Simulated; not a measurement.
The starting structures come from a database of crystals and need not be the phases stable at ambient conditions.

 Where the default PAW files enter, the runs use the earlier of the program's two default sets.

By PBEsol, the system below comes out a metal.

Open channels of Cu (I4/mmm, not sure to be the ambient phase, 1 atom a cell, 11.5 Å³ an atom, -2 GPa at this level) against energy

All values below come from PBEsol (plane waves, PAW).

Direction: normal of (100); mesh across the current 34×32; rigid bands, no spin-orbit coupling.

| E − E_F (eV) | G/A, both spins (10¹⁵ S/m²) |
|---|---|
| -1.5 | 1.7 |
| -1.3 | 0.86 |
| -1.1 | [?] |
| -0.9 | 1.0 |
| -0.7 | 1.1 |
| -0.5 | 1.1 |
| -0.3 | 1.1 |
| -0.1 | 1.2 |
| 0.1 | 1.2 |
| 0.3 | 1.2 |
| 0.5 | 1.2 |
| 0.7 | 1.2 |
| 0.9 | 1.2 |
| 1.1 | 1.2 |
| 1.3 | 1.2 |
| 1.5 | 1.1 |

### Question
Some entries are withheld; supply them.

### Answer

- -1.1, G/A, both spins (10¹⁵ S/m²): 0.95
